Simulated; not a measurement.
The parent structure is CsPbBr3 in the cubic perovskite structure (space group Pm-3m, No. 221; a = 6.003 Å). Axes: x, y, z lie along the cube axes.

Computed with DFT with PBE, PAW potentials and a 420 eV plane-wave cutoff, scalar-relativistic without spin-orbit coupling.

Before the change:

Shortest interatomic distance: 5.672 bohr
Hole mass: 0.18 mₑ (at R)
Band gap: 1.78 eV

It is then changed as follows: biaxial strain +4.86 %, plane normal [001], relaxed out of plane (Cartesian); in-plane vectors clamped, the third vector and the atoms free.

What happens to the shortest interatomic distance, hole mass, in-plane stress, energy relative to the base and band gap?

The shortest interatomic distance shrinks by 0.0754 bohr (5.672 bohr → 5.596 bohr); the hole mass becomes 0.16 mₑ out of plane, 0.27 mₑ in plane (at R) (base: 0.18 mₑ (at R)); the mean in-plane stress (compression positive) comes out as -1.7 GPa; the energy increases by 25 meV/atom; the band gap grows by 0.095 eV, from 1.78 eV to 1.88 eV.

With Pb present, leaving out spin-orbit coupling can change the band edges. Masses are band curvatures over ±0.01 Å⁻¹ around the edge. Stability against distortions was not tested. Many cubic perovskites are stable only at high temperature; tilts and polar distortions were not tested. This is not the structure that CsPbBr3 has at room temperature and ambient pressure.
